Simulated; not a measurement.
The parent structure is Ru in the hcp (Mg type) structure (space group P6_3/mmc, No. 194; a = 2.722 Å, c = 4.294 Å; relaxed with 0.1 eV smearing). Axes: x lies along a and z along c of the hexagonal cell.

Calculations: PBE, without spin-orbit coupling.

Perturbation: tensor shear ε_xz = +1.71 % (engineering shear γ = 0.0342); the atoms relax in the strained cell.

Predict the stress tensor and what it implies for the stiffness.

Stress of the strained cell less that of the base (GPa, compression positive):
```
    0.3     0.0    -6.2
    0.0     0.2     0.0
   -6.2     0.0     0.6
```

Then −Δσ/γ with γ = 2ε = 0.0342 gives secant stiffness values (nonlinear terms included at this strain): C55 ≈ 182 GPa.

As a check, the harmonic strain energy −½ V₀ Δσ:ε is 9.2 meV/atom; the computed energy rise is 9.2 meV/atom.

Whether these cells are dynamically stable was not tested. The final runs are not spin-polarised.
